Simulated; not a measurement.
ZrCl₂ (R3m, No. 160) was calculated with PBE-D3(BJ) (PAW).

Q: Give the computed interlayer binding energy, layer repeat distance and gap between the layers.

A: 
* **interlayer binding energy**: 19.9 meV/Å²
* **layer repeat distance**: 6.432 Å
* **gap between the layers**: 3.009 Å

Note: a polar monolayer was run without dipole correction.

The computed numbers hold no vibrational or temperature effects.

Cost on a shared machine: around 2.8 core-minutes (rough).

The program is a code for electronic structure.
